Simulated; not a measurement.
Structures of equal composition on the (110) surface of bcc W: a layer of Rh in place of the second plane; a layer of Rh in place of the third plane. The slabs share one bottom face, and each structure is named by its start. These are constructed structures in small cells; real faces may alloy, dewet or reconstruct in larger ones, and not all known structures of the face are among them. Slabs of about 11 Å, Fermi-Dirac smearing of 0.1 eV. Bottom of the slabs: a bare face, its two planes held. Relaxed from the named starts with such symmetry as they have, on meshes of like density; energies extrapolated to zero smearing; spin only where a row says so; no spin-orbit coupling, no U. Brackets mark spin-polarised runs, whose order is one that fits the cell.

The numbers are results of PBE (plane waves to 420 eV, PAW), not measurements.

Question: Rank these by energy per 1x1 cell (lowest first), as PBE gives it.

Answer: a layer of Rh in place of the third plane (0.000 eV), a layer of Rh in place of the second plane (0.184 eV)
